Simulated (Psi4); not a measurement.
Psi4 1.11, R2SCAN/def2-svp: Cl[SiH](Cl)CC[Si](Cl)(Cl)Cl, 14 atoms. The geometry is a generated start, not checked to be a minimum at this level.

```
Item                                                     Result
-------------------------------  ------------------------------
task                                                   gradient
method                                                   r2scan
basis                                                  def2-svp
memory                                                     7 GB
scf_type                                           df (default)
guess                            auto, which took SAD (default)
diis_max_vecs                                      10 (default)
scf_initial_accelerator                         adiis (default)
e_convergence                                   1e-08 (default)
d_convergence                                   1e-08 (default)
basis functions (reference run)                             179
grid points (reference run)                             2466426
```

```xyz
14

Si     2.2795    -0.4341     0.1464
Cl     3.1686    -1.8187     1.3119
Cl     2.8992     1.4109     0.6769
C      0.3898    -0.5279     0.3859
C     -0.3660     0.5019    -0.4641
Si    -2.2594     0.4237    -0.2280
Cl    -2.9233    -1.4128    -0.7508
Cl    -3.1659     1.8073    -1.3899
Cl    -2.7226     0.7687     1.7065
H      2.6557    -0.6646    -1.2423
H      0.1388    -0.3702     1.4371
H      0.0337    -1.5286     0.1392
H     -0.0061     1.5002    -0.2130
H     -0.1219     0.3441    -1.5158
```

Yardstick: the run with dft_radial_points = 200, dft_spherical_points = 974, dft_pruning_scheme = none (default), which is not proven converged either. Each setting ran once; only counts and results are compared.

Settings tried, all else as in the reference:
- dft_radial_points = 150, dft_spherical_points = 770
- dft_radial_points = 25, dft_spherical_points = 50
- dft_radial_points = 75 (default), dft_spherical_points = 302 (default), dft_pruning_scheme = robust
- dft_radial_points = 99, dft_spherical_points = 590, dft_pruning_scheme = treutler
- dft_radial_points = 99, dft_spherical_points = 590, dft_pruning_scheme = robust
- dft_radial_points = 50, dft_spherical_points = 194
- dft_radial_points = 75 (default), dft_spherical_points = 434
- dft_radial_points = 75 (default), dft_spherical_points = 302 (default)
- dft_radial_points = 99, dft_spherical_points = 590
- dft_radial_points = 35, dft_spherical_points = 110
- dft_radial_points = 75 (default), dft_spherical_points = 302 (default), dft_pruning_scheme = treutler

**Question.** Sort the settings: which keep to the reference within 10 meV/atom in energy, 100 meV/Å in forces (largest component), and which don't?

**Answer.** Within it: dft_radial_points = 150, dft_spherical_points = 770; dft_radial_points = 99, dft_spherical_points = 590; dft_radial_points = 99, dft_spherical_points = 590, dft_pruning_scheme = robust; dft_radial_points = 99, dft_spherical_points = 590, dft_pruning_scheme = treutler; dft_radial_points = 75 (default), dft_spherical_points = 434; dft_radial_points = 75 (default), dft_spherical_points = 302 (default), dft_pruning_scheme = robust; dft_radial_points = 75 (default), dft_spherical_points = 302 (default); dft_radial_points = 75 (default), dft_spherical_points = 302 (default), dft_pruning_scheme = treutler. Outside: dft_radial_points = 50, dft_spherical_points = 194; dft_radial_points = 35, dft_spherical_points = 110; dft_radial_points = 25, dft_spherical_points = 50.

| setting | grid points | energy against the reference | difference in forces (largest component) |
|---|---|---|---|
| the reference | 2466426 | — | — |
| dft_radial_points = 150, dft_spherical_points = 770 | 1470963 | −0.023 meV/atom | 1.0 meV/Å |
| dft_radial_points = 99, dft_spherical_points = 590 | 747114 | +0.94 meV/atom | 41 meV/Å |
| dft_radial_points = 99, dft_spherical_points = 590, dft_pruning_scheme = robust | 513868 | +0.94 meV/atom | 41 meV/Å |
| dft_radial_points = 99, dft_spherical_points = 590, dft_pruning_scheme = treutler | 376444 | +1.1 meV/atom | 43 meV/Å |
| dft_radial_points = 75 (default), dft_spherical_points = 434 | 417566 | −1.4 meV/atom | 44 meV/Å |
| dft_radial_points = 75 (default), dft_spherical_points = 302 (default), dft_pruning_scheme = robust | 196539 | −1.4 meV/atom | 47 meV/Å |
| dft_radial_points = 75 (default), dft_spherical_points = 302 (default) | 290721 | −1.4 meV/atom | 47 meV/Å |
| dft_radial_points = 75 (default), dft_spherical_points = 302 (default), dft_pruning_scheme = treutler | 155883 | −1.3 meV/atom | 50 meV/Å |
| dft_radial_points = 50, dft_spherical_points = 194 | 126829 | −12 meV/atom | 290 meV/Å |
| dft_radial_points = 35, dft_spherical_points = 110 | 50569 | −49 meV/atom | 180 meV/Å |
| dft_radial_points = 25, dft_spherical_points = 50 | 16502 | +160 meV/atom | 1100 meV/Å |

Total energies are compared; such shifts often cancel in part in energy differences. The gradients leave out the derivatives of the grid weights. The tolerance is a choice made for this comparison.
